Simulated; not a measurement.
Surface energy of the (0001) surface of MgB2 in its 1x1 cell (cut with top plane Mg, bottom plane 2 B), outermost plane spacing 1.76 Å in the ideal cut, worked from total energies, which count from the potentials' own zero.

Level of theory: RPBE, at the PBE geometry (plane waves to 420 eV, PAW).

Set-up: 12 atoms, B8Mg4, 12.3 Å thick at the start; mesh 14x14x1; 0.1 eV smearing; dipole correction on; single point; on the structure that PBE left under its start's symmetry; no spin, no spin-orbit, no U.

| quantity | value |
|---|---|
| slab, B8Mg4 | -8962.0949 eV |
| bulk cell, B2Mg, on the slab's in-plane mesh | -2240.9922 eV |
| area of one face | 8.196 Å² |

Q: What surface energy follows, as the mean over the slab's two faces?

A: the slab holds N = 4 bulk cells, so E(slab) − N·E(bulk) = 1.874 eV. Divided by 2A = 16.39 Å² this is 114.3 meV/Å², and with 1 eV/Å² = 16.02 J/m², γ = 1.83 J/m².
